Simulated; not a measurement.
The reference is ZnSnP₂ in the chalcopyrite structure (space group I-42d, No. 122; a = 5.702 Å, c = 11.436 Å). Axes: x, y, z lie along a, b, c of the conventional cell.

(Cell as relaxed with PBE.)

Levels (PAW): PBE (420 eV, scalar-relativistic without spin-orbit coupling); PBEsol (420 eV, no SOC).

Each level relaxes its own structure.

```
base                      PBE    PBEsol
-------------------  --------  --------
volume per atom      23.24 Å³  22.28 Å³
lattice parameter a  570.2 pm  562.2 pm
band gap              0.68 eV   0.80 eV
```

Modification: a pure shear with ε_xy = ε_yx = 0.0350, atoms relaxed at fixed cell.

```json
[
 {"quantity": "shortest interatomic distance", "PBE": "237.7 pm", "PBEsol": "234.2 pm"},
 {"quantity": "valence-band top at Γ (three highest levels, from the VBM)", "PBE": "0.00, -0.31, -0.47 eV", "PBEsol": "0.00, -0.34, -0.53 eV"},
 {"quantity": "band gap", "PBE": "0.36 eV", "PBEsol": "0.43 eV"}
]
```

PBE's shortest interatomic distance lies 3.5 pm above PBEsol's (1.5 %); PBE's band gap lies 0.07 eV below PBEsol's. Neither level is exact; PBEsol is the comparison here, not a measurement.

The cells carry an imposed strain or load. Stability against distortions was not tested.
